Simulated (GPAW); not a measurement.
GPAW run on CaO (Cm, 2 atoms in the cell): self-consistent single point.

Level of theory: PBE, GPAW PAW datasets PBE (gpaw-data 1.0.1) (plane waves; GPAW).

The change in words: atoms moved at random. Reference geometry:
```
CaO
1.0
    0.00000     2.35428     2.35428
    2.35428     0.00000     2.35428
    2.35428     2.35428     0.00000
Ca O
1 1
Cartesian
  0.00000   0.00000   0.00000
  2.35428   2.35428   2.35428
```

Reference input (self-consistent single point, DFT PBE, plane waves, GPAW PAW datasets PBE (gpaw-data 1.0.1)): mode = pw; ecut = 900 eV; xc = PBE; kpts = 12 12 12; mesh shift (steps) = 0 0 0; occupations.name = fermi-dirac; occupations.width = 0.02 eV; nbands = -6; convergence.density = 1e-05 e/electron; convergence.bands = -4; symmetry.symmorphic = false; symmetry.tolerance = 0.0005. This run's input differs from it in these lines:

```diff
@@ -8,4 +8,4 @@
                     [2.354282, 2.354282, 0.000000]],
-              positions=[[0.000000, 0.000000, 0.000000],
-                         [2.354282, 2.354282, 2.354282]],
+              positions=[[-0.000301, 0.000038, 0.012421],
+                         [2.354583, 2.354244, 2.341861]],
               pbc=True)
```

Log, with long lists cut:

```
     iter     time        total  log10-change:
                         energy   eigst   dens
iter:   1 --:--:--   -14.221917   +2.19
iter:   2 --:--:--   -13.863063   +0.73  -1.02
iter:   3 --:--:--   -13.026104   +0.06  -1.07
iter:   4 --:--:--   -13.023732   -0.85  -1.36
iter:   5 --:--:--   -13.060212   -1.05  -1.34
iter:   6 --:--:--   -13.054879   -1.84  -2.06
iter:   7 --:--:--   -13.051120   -2.46  -2.38
iter:   8 --:--:--   -13.049178c  -2.48  -2.54
iter:   9 --:--:--   -13.048990c  -3.69  -3.07
iter:  10 --:--:--   -13.048985c  -4.46  -3.68
iter:  11 --:--:--   -13.048985c  -5.44  -4.01
iter:  12 --:--:--   -13.048984c  -6.82  -4.24
iter:  13 --:--:--   -13.048985c  -6.75  -4.50
iter:  14 --:--:--   -13.048984c  -7.19  -4.50
iter:  15 --:--:--   -13.048984c  -9.00c -4.96
iter:  16 --:--:--   -13.048984c  -8.70c -5.00c
Converged after 16 iterations.

Dipole moment: (0.007960, -0.001005, -0.190416) |e|*Ang

Energy contributions relative to reference atoms: (reference = -20551.721533)

Kinetic:        +19.017080
Potential:      -15.247818
External:        +0.000000
XC:             -16.367514
Entropy (-ST):   -0.000000
Local:           -0.450732
SIC:             +0.000000
--------------------------
Free energy:    -13.048984
Extrapolated:   -13.048984

Showing only first 2 kpts
 Kpt  Band  Eigenvalues  Occupancy
  0     6      5.29523    2.00000
  0     7      5.29532    2.00000
  0     8     10.55657    0.00000
  0     9     11.68887    0.00000

  1     6      5.23461    2.00000
  1     7      5.23623    2.00000
  1     8     10.94734    0.00000
  1     9     11.42368    0.00000

Fermi level: 6.29109

Gap: 3.673 eV
Transition (v -> c):
   [... lines left out ...]
Direct/indirect transitions are different
Direct gap: 4.031 eV
Transition at: (s=0, k=156, n=7, [0.50, 0.50, -0.00])
Energy (eV): -13.048984

Forces in eV/Ang:
  0 Ca    0.00000    0.00000   -0.10760
  1 O     0.00000   -0.00000    0.10800

Stress tensor:
    -0.064632     0.000000     0.000000
     0.000000    -0.064632     0.000000
     0.000000     0.000000    -0.065427
Stress (GPa, Voigt): [-10.3552 -10.3552 -10.4825   0.       0.       0.    ]
```

The run converged in 16 iterations. The sideways shifts along x and y are so small that, at this symmetry tolerance, GPAW treats the cell as more symmetric than Cm (8 operations), so the forces along x and y are zero by imposed symmetry. GPAW prints stress with tension positive. Against the reference run the free energy hardly moves (within 1 meV/atom), the largest force goes from 0.000 to 0.108 eV/Å and the gap on the mesh moves little (3.670 to 3.673 eV).

The starting cell comes from a database of computed structures (which also holds hypothetical and non-ambient phases and stackings), without a prior relaxation at this level. Its lattice was rescaled by a random factor within 2.5 % of one. For this run, on top of that: atoms moved at random.

Cost on one core of a shared machine: roughly 70 s.
